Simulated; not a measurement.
An input for TiS2 on TaS2 (TaS2 trigonal-prismatic (1H); TiS2 octahedral (1T); facing atoms over hollows or bridges; layers strained to one cell):

Input:
```yaml
crystal:
  lattice:
    - [3.312845022, 0.0, 0.0]
    - [-1.656422511, 2.869007948, 0.0]
    - [0.0, 0.0, 27.1]
  atoms:
    - { symbol: S, position: [0.666666667, 0.333333333, 0.335470806] }
    - { symbol: Ta, position: [0.333333333, 0.666666667, 0.393393942] }
    - { symbol: S, position: [0.666666667, 0.333333333, 0.450948703] }
    - { symbol: S, position: [0.333333333, 0.666666667, 0.558384753] }
    - { symbol: Ti, position: [0.666666667, 0.333333333, 0.611740564] }
    - { symbol: S, position: [0.0, 0.0, 0.665559432] }
  symmetry: { detect: true }
basis:
  ecutwfc: 500
  ecutrho_ratio: 4
  xc_grid: 4
kpoints:
  mp_grid: { grid: [15, 15, 1] }
hamiltonian:
  xc: r2scan
  dispersion: none
  pseudopotentials: { kind: paw }
scf:
  n_extra_bands: 15
  occupations: { method: fermi_dirac, width: 0.05 }
  convergence: { dr2_threshold: 0.000000001 }
output:
  eigenvalues: true
efield:
  axis: 3
  dipole_correction: true
```

Calculation: r2SCAN (plane waves to 500 eV, PAW). Spin–orbit coupling is left out; the runs are not spin-polarised. Its k-point mesh 15×15×1, Fermi–Dirac width 0.05 eV. A dipole correction is on.

**Question.** What does the end of the output print (band table and long remarks left out, numbers rounded to eight decimals)?

**Answer.** 
```
SCF converged after 18 iterations
an eigenvalue changed by more than its tolerance at an iteration that met the thresholds in force, so the SCF went on 2 times, its first undamped step at …
Free energy (F): -16079.881145 eV
Harris-Foulkes:  -16079.881145 eV  (|F-HF|=1.11e-9)
Internal energy: -16079.861601 eV  (E = F + TS)
E sigma→0 (E₀):  -16079.871373 eV
Entropy (-TS):   -0.019544 eV (-3.257 meV/atom)
Fermi energy:    0.524084 eV
Dipole field:    D = 0.004592 V/Å  (p = 0.006536 e·Å, saw-weighted, corrected)
Work function:   Φ+ = 5.9658 eV   Φ− = 6.0902 eV
Levels:          The Fermi level and band energies are counted from a zero that moves with the ramp; work functions are not
--- Per-component energies (eV) ---
  E_band       = -841.687750
  E_kinetic    = 1068.730153
  E_local      = -39212.457321  (includes V_loc(G=0)·N_el)
  E_nonlocal   = 132.655113
  E_hartree    = 19092.968255
  E_xc         = -666.658871
  E_vxc        = -735.827723  (∫ρ·V_xc dr)
  E_paw        = -11916.378438  (= ΣΔE_a)
  E_vpaw       = -318.813433  (= ΣTr[D̂ρ^β])
  E_aug_tail   = 0.000187  (compensation charges beyond the density's cutoff)
  E_vtau       = 38.088237  (kinetic-family band-sum trace: ∫τ·v_τ [+ j·A + Jᵃ·Aᵃ] dr)
  E_efield     = 0.000015  (sawtooth field / dipole correction)
  E_vefield    = 0.001032  (∫n·V_field dr)
  E_ewald      = 15422.728111
  E_core_change = -1.448804  (= ΣΔE_core)
  E_smearing   = -0.019544  (= −TS)
  E_closure    = 0.000000  (closes the sum)
  Σ components = -16079.881145   (vs F -16079.881145, Δ=0.00e0)
```

Cost: roughly 50 core-seconds.
